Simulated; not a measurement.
System: MgCO3 (R-3c, No. 167). Method: r²SCAN+rVV10 (plane waves, PAW).

Numerical settings: plane-wave cutoff 560 eV, 10×10×10 k mesh, Fermi–Dirac smearing 0.01 eV, scalar-relativistic PAW data made under PBE.

Results at a series of volumes:

```json
[
 {"V (Å³/atom)": "8.805", "E − E_lowest (meV/atom)": "5.81", "P (GPa)": "5.28"},
 {"V (Å³/atom)": "8.988", "E − E_lowest (meV/atom)": "1.40", "P (GPa)": "2.49"},
 {"V (Å³/atom)": "9.172", "E − E_lowest (meV/atom)": "0.00", "P (GPa)": "0.00"},
 {"V (Å³/atom)": "9.355", "E − E_lowest (meV/atom)": "1.30", "P (GPa)": "-2.22"},
 {"V (Å³/atom)": "9.539", "E − E_lowest (meV/atom)": "5.00", "P (GPa)": "-4.20"}
]
```

Q: Estimate the bulk modulus from the pressures at 8.988 and 9.355 Å³/atom, and compare it with a fit to all energies.

A: B = −V dP/dV. Between V = 8.988 and 9.355 Å³/atom, dP/dV = (-2.22 − (2.49))/(9.355 − 8.988) = -12.8 GPa per Å³/atom; at the midpoint 9.171 Å³/atom this gives B ≈ 118 GPa. The third-order Birch–Murnaghan fit gives V0 = 9.172 Å³/atom, B0 = 117 GPa, B′ = 4.6, which lies within 1 % of that estimate.

Shape and atoms are relaxed at each volume.

Note: the bulk modulus comes from volumes at which shape and atoms were relaxed.

Static lattice: no zero-point or thermal effects.

Computing time: around 22 core-minutes (rough).
